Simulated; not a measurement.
# Pressure series in SiO2

The reference is SiO2 in the rutile structure (space group P4_2/mnm, No. 136).

```cif
data_O4Si2
_chemical_formula_sum 'Si2 O4'
_space_group_name_H-M_alt 'P 1'
_space_group_IT_number 1
_cell_length_a 4.19450
_cell_length_b 4.19450
_cell_length_c 2.67848
_cell_angle_alpha 90.000
_cell_angle_beta 90.000
_cell_angle_gamma 90.000
loop_
_space_group_symop_operation_xyz
  'x, y, z'
loop_
_atom_site_label
_atom_site_type_symbol
_atom_site_fract_x
_atom_site_fract_y
_atom_site_fract_z
_atom_site_occupancy
Si1 Si 0.00000 0.00000 0.00000 1
Si2 Si 0.50000 0.50000 0.50000 1
O1 O 0.30606 0.30606 0.00000 1
O2 O 0.80606 0.19394 0.50000 1
O3 O 0.19394 0.80606 0.50000 1
O4 O 0.69394 0.69394 0.00000 1
```

Cell and atoms are relaxed at each pressure.

Level of theory: DFT with PBEsol, PAW potentials and a 420 eV plane-wave cutoff, no SOC.

Notes on the quantities. enthalpy: H = E + PV relative to the base's energy.

| change | lattice parameter a | electron mass | enthalpy |
|---|---|---|---|
| base | 4.195 Å | 0.37 mₑ along c, 0.47 mₑ across (at Γ) | – |
| pressure −2 GPa | 4.207 Å | 0.36 mₑ along c, 0.47 mₑ across (at Γ) | -0.10 eV/atom |
| pressure −1 GPa | 4.201 Å | 0.38 mₑ along c, 0.47 mₑ across (at Γ) | -0.05 eV/atom |
| pressure 0.9 GPa | 4.189 Å | 0.37 mₑ along c, 0.48 mₑ across (at Γ) | +0.04 eV/atom |
| pressure 2.1 GPa | [?] | 0.38 mₑ along c, 0.48 mₑ across (at Γ) | +0.10 eV/atom |
| pressure 4.5 GPa | 4.169 Å | 0.38 mₑ along c, 0.49 mₑ across (at Γ) | +0.22 eV/atom |
| pressure 9 GPa | 4.146 Å | 0.39 mₑ along c, 0.50 mₑ across (at Γ) | +0.43 eV/atom |
| pressure 15 GPa | [?] | 0.39 mₑ along c, 0.52 mₑ across (at Γ) | +0.72 eV/atom |
| pressure 30 GPa | 4.059 Å | 0.26 mₑ along c, 0.85 mₑ across (at Γ) | +1.41 eV/atom |

Task: Fill in the withheld entries from the trend.

Result: 
- pressure 2.1 GPa, lattice parameter a: 4.182 Å
- pressure 15 GPa, lattice parameter a: 4.118 Å

The levels and masses belong to the bands next to the band gap. Load acts through the strain it causes; cell and atoms are relaxed under it. Masses are band curvatures over ±0.01 Å⁻¹ around the edge. No phonon test of stability was made. Competing high-pressure phases were not computed.
